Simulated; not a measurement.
## A computed series for HgTe: thickness series

Base system: HgTe in the zinc blende structure (space group F-43m, No. 216; a = 6.6507 Å). Axes: x, y, z lie along the cube axes.

Free-standing slabs (2 atom(s) a layer) normal to [110] with 15 Å of vacuum; in-plane cell held at bulk.

Method: DFT with PBE, PAW potentials and a 420 eV plane-wave cutoff, no spin-orbit coupling.

Notes on the quantities. excess energy per area of both faces: slab less bulk energy over the cell's area: twice a surface energy; uncertain by up to 0.07 J/m².

| case | band gap | excess energy per area of both faces | thickness between the outermost nuclei | gap character |
|---|---|---|---|---|
| base | zero | – | – | – |
| 1 layer | 1.21 eV | – | – | direct at U |
| 2 layers | 1.26 eV | 0.15 J/m² | 2.83 Å | direct at Γ |
| 3 layers | [?] | 0.25 J/m² | 5.05 Å | direct at Γ |
| 4 layers | 0.67 eV | 0.20 J/m² | 7.59 Å | direct at Γ |
| 5 layers | 0.36 eV | 0.23 J/m² | 9.80 Å | direct at Γ |
| 6 layers | [?] | 0.2 J/m² | 12.22 Å | direct at Γ |
| 7 layers | 0.16 eV | 0.2 J/m² | 14.53 Å | direct at Γ |

What belongs in the blanks?


- 3 layers, band gap: 0.72 eV
- 6 layers, band gap: 0.28 eV

The excess energy carries the mismatch between the slab's and the bulk's meshes. Spin-orbit coupling, missing from the scalar runs, can matter with Hg and Te. No phonon test of stability was made. The final runs are not spin-polarised. The zero or small gap of HgTe can change with the level of theory. k-point labels follow each cell's own Brillouin zone.
